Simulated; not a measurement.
The reference is PbF$_{2}$ in the fluorite structure (space group Fm-3m, No. 225; a = 6.0007 Å). Axes: x, y, z lie along the cube axes.

Calculations: PBE, spin-orbit coupling left out.

Before the change:

| Item | Value |
|---|---|
| Electron mass | 2.5 mₑ along k, 0.51 mₑ across (at X) |
| Valley order | X along ⟨100⟩ 4.42 eV; L along ⟨111⟩ 5.03 eV; a point along ⟨110⟩, about 0.6 Å⁻¹ from Γ 5.40 eV |

One thing is altered: uniaxial strain ε_zz = +1.00 %, all other strain components held at zero; the atoms relax in the strained cell.

**Question.** How does this affect the energy relative to the base?

**Answer.** The energy increases by 0.6 meV/atom.

**Question.** Estimate the effect on the electron mass.

**Answer.** The electron mass goes from 2.5 mₑ along k, 0.51 mₑ across (at X) to 2.6 mₑ along k, 0.51 mₑ across (at X).

**Question.** Predict the new valley order.

**Answer.** The valley order (the lowest conduction-band minima on the path, energy above the VBM, named in the base's zone) becomes X along [100] 4.40 eV; X along [001] 4.43 eV; L along [1-11] 5.02 eV; a point along [1-10], about 0.6 Å⁻¹ from Γ 5.35 eV (base: X along ⟨100⟩ 4.42 eV; L along ⟨111⟩ 5.03 eV; a point along ⟨110⟩, about 0.6 Å⁻¹ from Γ 5.40 eV).

Spin-orbit coupling, missing from the scalar runs, can matter with Pb. The levels and masses belong to the bands next to the band gap. Masses are band curvatures over ±0.01 Å⁻¹ around the edge. Along k means along the line from Γ to the band edge. Whether these cells are dynamically stable was not tested.
